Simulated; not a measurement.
The parent structure is ZnSe in the zinc blende structure (space group F-43m, No. 216; a = 5.634 Å).

Now apply this change: full substitution Se → Br, then cell and atoms are relaxed.

Levels (PAW): PBEsol (420 eV, no SOC); r2SCAN (500 eV, spin-orbit coupling left out).

The geometry is relaxed with PBEsol.

* **PBEsol pressure**: 0.0 GPa

Task: What does r2SCAN give at this geometry for the pressure?

Result: The pressure goes from zero to 0.9 GPa.

Single points use the geometry relaxed with PBEsol. Their cutoffs differ, which shifts pressures a little. No phonon test of stability was made. As relaxed here, ZnBr is a hypothetical phase, not in the database extracts checked. The final runs are not spin-polarised. An odd electron count without spin: ZnBr.
